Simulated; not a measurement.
Solutes at Σ9 (221) [1-10] symmetric tilt in Al (fcc). One solute atom a bicrystal cell, which is only 2.86 Å long along the tilt axis, so the solutes form unbroken rows of nearest neighbours and the energies aren't those of isolated solutes. Tried are four sites within some 2 Å of a boundary against the site farthest from both (5 Å or so); the lowest of the four is given, negative where the solute is drawn in.

Candidates: one Al atom replaced by Mg; one Al atom replaced by Li; one Al atom replaced by Ga; one Al atom replaced by Cu. Scalar-relativistic, no spin-orbit coupling.

**Question.** Rank these by segregation energy (lowest first), as PBE run with an electronic-structure code gives it.

**Answer.** one Al atom replaced by Mg (-0.38 eV), one Al atom replaced by Cu (-0.34 eV), one Al atom replaced by Li (-0.21 eV), one Al atom replaced by Ga (-0.16 eV)
